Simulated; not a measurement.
The reference is AlN in the zinc blende structure (space group F-43m, No. 216).

```yaml
crystal:
  lattice:
    - [0.00000, 2.20161, 2.20161]
    - [2.20161, 0.00000, 2.20161]
    - [2.20161, 2.20161, 0.00000]
  atoms:
    - { symbol: N, position: [0.75000, 0.75000, 0.75000] }
    - { symbol: Al, position: [0.00000, 0.00000, 0.00000] }
```

Cartesian axes are those of the cell as printed.

The values are results of PBE, scalar-relativistic without spin-orbit coupling, not measurements.

Before the change:

| Item | Result |
|---|---|
| Smallest direct gap | 3.98 eV |
| Band gap | 3.31 eV |
| Electron mass | 0.53 mₑ along k, 0.33 mₑ across (at X) |

Perturbation: the cell is compressed by 1.47 % along y with no lateral relaxation, atoms relaxed at fixed cell.

Question: Predict the new smallest direct gap.

Answer: The smallest direct gap increases by 0.088 eV (3.98 eV → 4.06 eV).

Question: How does this affect the band gap?

Answer: The band gap shrinks by 0.07 eV, from 3.31 eV to 3.24 eV.

Question: Predict the new stress.

Answer: The stress (xx, yy, zz, yz, xz, xy; compression positive) is (2.30, 4.15, 2.30, 0.00, 0.00, 0.00) GPa.

Question: Predict the new electron mass.

Answer: The electron mass changes from 0.53 mₑ along k, 0.33 mₑ across (at X) to 0.50 mₑ along k, 0.33 mₑ across (at X).

The cells carry an imposed strain or load. Effective masses come from finite differences of ±0.01 Å⁻¹. Along k means along the line from Γ to the band edge. No phonon test of stability was made. This is not the structure that AlN has at room temperature and ambient pressure.
